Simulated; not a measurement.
Consider the energy of one form of BaTiO3 over another. The value is E(A) − E(B), in meV per atom.

A: BaTiO3 (R3m), 5 atoms in the cell; spin state with r2SCAN: run without spin, k-point mesh 8×8×8 on the run's own vectors.
```cif
data_BaO3Ti
_chemical_formula_sum 'Ba1 Ti1 O3'
_space_group_name_H-M_alt 'P 1'
_space_group_IT_number 1
_cell_length_a 4.02372
_cell_length_b 4.02372
_cell_length_c 4.02372
_cell_angle_alpha 89.790
_cell_angle_beta 89.790
_cell_angle_gamma 89.790
loop_
_space_group_symop_operation_xyz
  'x, y, z'
loop_
_atom_site_label
_atom_site_type_symbol
_atom_site_fract_x
_atom_site_fract_y
_atom_site_fract_z
_atom_site_occupancy
Ba1 Ba 0.00411 0.00411 0.00411 1
Ti1 Ti 0.51746 0.51746 0.51746 1
O1 O 0.49089 0.49089 0.98144 1
O2 O 0.49089 0.98144 0.49089 1
O3 O 0.98144 0.49089 0.49089 1
```

B: BaTiO3 (cubic perovskite, Pm-3m), 5 atoms in the cell; spin state with r2SCAN: run without spin, k-point mesh 8×8×8 on the run's own vectors.
```cif
data_BaO3Ti
_chemical_formula_sum 'Ba1 Ti1 O3'
_space_group_name_H-M_alt 'P 1'
_space_group_IT_number 1
_cell_length_a 3.99428
_cell_length_b 3.99428
_cell_length_c 3.99428
_cell_angle_alpha 90.000
_cell_angle_beta 90.000
_cell_angle_gamma 90.000
loop_
_space_group_symop_operation_xyz
  'x, y, z'
loop_
_atom_site_label
_atom_site_type_symbol
_atom_site_fract_x
_atom_site_fract_y
_atom_site_fract_z
_atom_site_occupancy
Ba1 Ba 0.00000 0.00000 0.00000 1
Ti1 Ti 0.50000 0.50000 0.50000 1
O1 O 0.50000 0.50000 0.00000 1
O2 O 0.50000 0.00000 0.50000 1
O3 O 0.00000 0.50000 0.50000 1
```

Computed with an electronic-structure code (plane waves, PAW), the program's default PAW set, cutoff 420 eV. The structures are at rest with r2SCAN; other levels are single points on them. HSE06 runs on coarser k-point meshes, mended by the r2SCAN difference between the two meshes. Neutral cells; Fermi-Dirac smearing of at most 0.05 eV in the solids, energies taken to zero width. The lattices are those relaxed with r2SCAN, so at other levels the solids can be strained. A dispersion term (D3(BJ), or D4 for r2SCAN) was computed beside these levels and is taken off wherever the name lacks it. Nuclei at rest; no vibrational terms. Cells are local rest points, mostly with their start's symmetry. The runs are scalar-relativistic, without spin-orbit coupling.

Question: What is the computed value (HSE06)?

Answer: -12 meV/atom for A less B, so BaTiO3 (R3m) (A) lies lower.

The program is a first-principles code.
